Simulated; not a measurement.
Al (fcc), Σ5 (310) [001] symmetric tilt. One Zn atom replaces one Al atom in a bicrystal of 28 atoms (one solute to 26 Å² of one boundary, a high coverage); atoms relaxed, cell held. Energies count from the site farthest from both boundaries, which lies only 4.3 Å away; negative means that the solute is drawn to the site. The cell is neutral. k-points: Γ-centred 5×8×2 mesh; occupations: Fermi-Dirac, 0.10 eV; spin polarisation not allowed. No spin-orbit coupling.

Sites tried, by distance from the nearest boundary plane (Å): 0.00, 0.00, 1.30, 1.79.

**Question.** Does Zn segregate by the program with PBE, and with what energy at each site?

**Answer.** 0.00 Å: -0.16 eV; 0.00 Å: 0.00 eV; 1.30 Å: -0.17 eV; 1.79 Å: -0.07 eV. The most favoured site tried binds it by 0.17 eV.
